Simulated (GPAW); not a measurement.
Convergence study of the plane-wave cutoff for BaGaSnH (P3m1, 4 atoms in the cell)

```xyz
4
Lattice="4.6324 0.0000 0.0000 -2.3162 4.0118 0.0000 0.0000 0.0000 5.4251" Properties=species:S:1:pos:R:3 pbc="T T T"
Ba     0.0000     2.6745     5.4743
Ga     0.0000     0.0000     2.2421
Sn     2.3162     1.3373     2.9336
H      0.0000     0.0000     0.4872
```

Method of the run: LDA (Perdew-Wang 92), GPAW PAW datasets LDA (gpaw-data 1.0.1) (plane waves; GPAW).

Base settings: mode = pw; ecut = 800 eV; xc = LDA; kpts = 2 2 2; mesh shift (steps) = 0 0 0; occupations.name = fermi-dirac; occupations.width = 0.1 eV; nbands = -4; convergence.density = 1e-05 e/electron; convergence.bands = -2.

Moved along: nbands, convergence.bands.

The second cell is the first with its lattice scaled by 0.98.

The mesh stays at the base's, so the ladder's end is converged at best in this setting alone.

Only quantities that move along the ladder and can be compared are tabulated.

The count of work is k-points × plane waves × bands × iterations; it is no time. 

The starting cell comes from a database of computed structures (which also holds hypothetical and non-ambient phases and stackings), without a prior relaxation at this level. Its lattice was rescaled by up to half a per cent. One atom was moved a little off its site on purpose. Without a gap this mesh is coarse (it stands for a supercell whose shortest vector is 9 Å).

Steps (ecut): 280 eV; 320 eV; 360 eV; 400 eV; 440 eV; 480 eV; 560 eV; 640 eV; 720 eV; 800 eV; 880 eV; 960 eV; 1080 eV; 1200 eV; 1400 eV; 1600 eV; 1920 eV.

Task: What is the coarsest ecut that holds the forces within 0.02 eV/Å of the last step, with all finer ones?

Result: 360 eV, at 0.076 of the last step's count of work; the step before is off by 0.022 eV/Å.

Task: What is the coarsest ecut that holds the pressure within 0.5 GPa of the last step, with all finer ones?

Result: 480 eV, at 0.14 of the last step's count of work; the step before is off by 0.69 GPa.

Task: What is the coarsest ecut that holds the energy of the compressed cell less the first within 0.5 meV/atom of the last step, with all finer ones?

Result: 440 eV, at 0.10 of the last step's count of work; the step before is off by 0.65 meV/atom.

```tsv
ecut	free energy less the last step's (meV/atom)	energy of the compressed cell less the first (meV/atom)	pressure (GPa)	largest difference of a force vector from the last step's (eV/Å)	count of work / last
280 eV	197.20	-9.84	-3.82	0.027	0.053
320 eV	134.44	-13.27	-4.22	0.022	0.053
360 eV	77.31	-13.18	-3.88	0.015	0.076
400 eV	39.71	-12.35	-3.29	0.009	0.085
440 eV	18.62	-12.87	-2.76	0.005	0.10
480 eV	8.02	-12.60	-2.40	0.004	0.14
560 eV	2.03	-12.97	-2.13	0.002	0.13
640 eV	1.05	-12.99	-2.09	0.001	0.17
720 eV	0.64	-13.00	-2.09	0.001	0.21
800 eV	0.32	-13.00	-2.09	0.001	0.30
880 eV	0.12	-12.99	-2.08	0.000	0.23
960 eV	0.04	-13.00	-2.08	0.000	0.29
1080 eV	0.01	-13.00	-2.08	0.001	0.31
1200 eV	0.00	-13.00	-2.08	0.003	0.42
1400 eV	0.00	-13.00	-2.07	0.001	0.51
1600 eV	0.00	-13.00	-2.08	0.002	0.65
1920 eV	0.00	-13.00	-2.08	0.000	1.0
```

The energy difference between the two cells stays within 1 meV/atom of the last step's from 320 eV on, the total only from 720 eV on: much of the error is common to both cells and cancels.

At the lowest cutoff the pressure lies 1.7 GPa under the last step's, the usual sign of Pulay stress in an incomplete plane-wave basis.
